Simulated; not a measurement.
## A computed series for LiOsO3: pressure series

The reference is LiOsO$_{3}$ (space group R3c, No. 161; a = 5.0296 Å, c = 13.2190 Å (hexagonal axes); a cell from a computed database, its experimental status unchecked).

Cell and atoms are relaxed at each pressure.

The values are results of PBEsol (plane waves to 420 eV, PAW, no SOC), not measurements.

Candidates:
(a) pressure 7.5 GPa
(b) pressure 10 GPa
(c) pressure 1.5 GPa

For the base:

The c/a ratio is 2.628.

Order them by c/a ratio, highest first.

(b) pressure 10 GPa (2.650), (a) pressure 7.5 GPa (2.644), (c) pressure 1.5 GPa (2.631)

Load acts through the strain it causes; cell and atoms are relaxed under it. No phonon test of stability was made. Competing high-pressure phases were not computed. Seeded moments were not kept for the base. No Hubbard U is applied, and correlation can decide whether such a compound is a metal. All final runs are without spin polarisation.

The program is a quantum-chemistry and plane-wave code.
